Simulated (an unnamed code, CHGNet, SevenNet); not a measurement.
# Formation enthalpy of cubic perovskite RbCdF3 at several levels of theory

No measured value is used here.

| level (code) | value (eV/atom) |
|---|---|
| CHGNet 0.3.0 | -2.625 |
| SevenNet-l3i5 | -2.494 |
| LDA (unnamed code) | -2.599 |
| PBE (unnamed code) | -2.436 |
| PBEsol (unnamed code) | ? |

Q: Complete the blanks.

A: 
- PBEsol (unnamed code), value (eV/atom): -2.427

CHGNet 0.3.0, SevenNet-l3i5: a reference is a gas molecule, outside the model's training data. CHGNet 0.3.0, SevenNet-l3i5, LDA, PBE, PBEsol: the relaxation could not lower the start's symmetry, so the cell can be a saddle point above a distorted one. CHGNet 0.3.0: the energies of CHGNet 0.3.0 can hold anion corrections fitted to measured formation enthalpies. LDA, PBE, PBEsol: a second code gives formation enthalpies lower by about 0.08 eV per F atom, so small gaps between these rows and the learned potentials' mean little. Each level is taken at its own relaxed cell, with static energies at 0 K. The unnamed code's density-functional and Hartree–Fock values are scalar-relativistic unless marked +SOC, with PAW data made under PBE.

Machine-learned potentials (CHGNet 0.3.0, SevenNet-l3i5) are trained on DFT data: a solid inside that data is no test of them.
